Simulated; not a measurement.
**(GaN)4/(TiC)6 rock salt (001) superlattice on TiC (GaN held in this type, which need not be the stable form)**

A (001) superlattice of 4 layers of GaN and 6 of TiC (both in the rock salt type), in-plane lattice that of TiC; the cell holds Ga4N4Ti6C6 (GaN held in this type, which need not be the stable form). TiC is a metal, and barriers are from its Fermi level to the edges of the other layer.

Level of theory: PBE (plane waves to 420 eV, PAW). Scalar-relativistic, without spin–orbit coupling; the runs are not spin-polarised. Its k-point mesh 12×12×2, Fermi–Dirac width 0.05 eV.

The period comes out as 21.53 Å and the in-plane lattice vector comes out as 3.064 Å. The strain of bulk GaN held on this lattice, in plane and along the normal is +1.52 %, then -1.44 %, the hole barrier (PBE) comes out as 0.13 eV and the electron barrier (PBE) comes out as 0.00 eV.

```yaml
crystal:
  lattice:
    - [3.06407, 0.00000, 0.00000]
    - [0.00000, 3.06407, 0.00000]
    - [0.00000, 0.00000, 21.52538]
  atoms:
    - { symbol: Ga, position: [0.00000, 0.00000, 0.00028] }
    - { symbol: N, position: [0.50000, 0.50000, 0.00173] }
    - { symbol: Ga, position: [0.50000, 0.50000, 0.09859] }
    - { symbol: N, position: [0.00000, 0.00000, 0.09856] }
    - { symbol: Ga, position: [0.00000, 0.00000, 0.19642] }
    - { symbol: N, position: [0.50000, 0.50000, 0.19645] }
    - { symbol: Ga, position: [0.50000, 0.50000, 0.29473] }
    - { symbol: N, position: [0.00000, 0.00000, 0.29328] }
    - { symbol: Ti, position: [0.00000, 0.00000, 0.39584] }
    - { symbol: C, position: [0.50000, 0.50000, 0.39525] }
    - { symbol: Ti, position: [0.50000, 0.50000, 0.49672] }
    - { symbol: C, position: [0.00000, 0.00000, 0.49600] }
    - { symbol: Ti, position: [0.00000, 0.00000, 0.59726] }
    - { symbol: C, position: [0.50000, 0.50000, 0.59701] }
    - { symbol: Ti, position: [0.50000, 0.50000, 0.69775] }
    - { symbol: C, position: [0.00000, 0.00000, 0.69800] }
    - { symbol: Ti, position: [0.00000, 0.00000, 0.79829] }
    - { symbol: C, position: [0.50000, 0.50000, 0.79901] }
    - { symbol: Ti, position: [0.50000, 0.50000, 0.89917] }
    - { symbol: C, position: [0.00000, 0.00000, 0.89976] }
```
